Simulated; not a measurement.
silicon: the defect Si vacancy + Si vacancy + Sn interstitial

Calculation: PBE, PAW (plane waves to 420 eV). A 2×2×2 supercell of 64 sites was used; the energies come from a 2×2×2 shifted sampling of its zone. Sites at the start: the Si site; Si 2.37 Å away; midway between the emptied sites. Energies of charged states are corrected for periodic images (point charge plus alignment at distant sites). Dielectric constants: PBE linear response of the host. Host gap at this level: 0.61 eV. These values are not converged in cell size to better than tenths of an eV. The semilocal functional narrows the gap, so deep levels can fall outside it. Spin–orbit coupling is left out, which matters for these heavy elements. Each charge was run from one starting moment only. The neutral defect was run without spin polarisation; a triplet, which may lie lower, wasn't tried.

Formation energies E_f are given with the Fermi level at the valence-band maximum. Chemical conditions: host crystal and elements as references (Δμ(Si) = 0.00 eV, Δμ(Sn) = 0.00 eV; Sn taken from its element, since no compound that bounds it was computed at this level; only phases computed here count, gases as isolated molecules at 0 K). Reference phases: Si: silicon, Sn: beta tin.

| charge | moment (μB) | largest move off a lattice site (Å) | image correction with alignment (eV) | E_f, host crystal and elements as references (eV) |
|---|---|---|---|---|
| +1† | fractional | 0.12 | 0.05 | – |
| 0† | not spin-polarised | 0.11 | 0.00 | 2.85 |
| −1† | quenched | 0.13 | 0.16 | – |

† Not settled in this cell, so no level is given: charge +1: fractional moment, a level filled in part, carriers not clearly localised, level within 0.1 eV of a band edge or past it; charge 0: a level filled in part, carriers not clearly localised; charge −1: a level filled in part, carriers not clearly localised.

Starting moments that weren't kept: charge +1 began with 1 μB and ended with 0.5; charge −1 began with 1 μB and ended with 0.0.

Flagged in the runs: a doubtful potential alignment, a strain field that reaches the edge of the cell.

All states together cost roughly 40 core-minutes.
